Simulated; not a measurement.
## The (210) surface of bcc Fe, ferromagnetic in its 1x1 cell, outermost plane spacing 0.63 Å in the ideal cut

The numbers are results of PBE (plane waves to 420 eV, PAW), not measurements.

Set-up: 17 atoms, 10.1 Å thick at the start (thin: gaps and levels are the slab's own); mesh 13x6x1; 0.1 eV smearing; dipole correction on; all atoms relaxed; held to the start's symmetry, so lower structures may exist; spin-polarised, no spin-orbit, no U.

```json
{
 "surface energy (mean of both faces)": "2.63 J/m²",
 "surface_energy_before_relaxation": "2.67 J/m²",
 "work_function_of_the_top_face": "4.27 eV",
 "energy_released_by_relaxation": "0.084 eV",
 "magnetic_moment_of_the_cell": "40.90 μB",
 "cost": "very roughly 40 core-minutes"
}
```
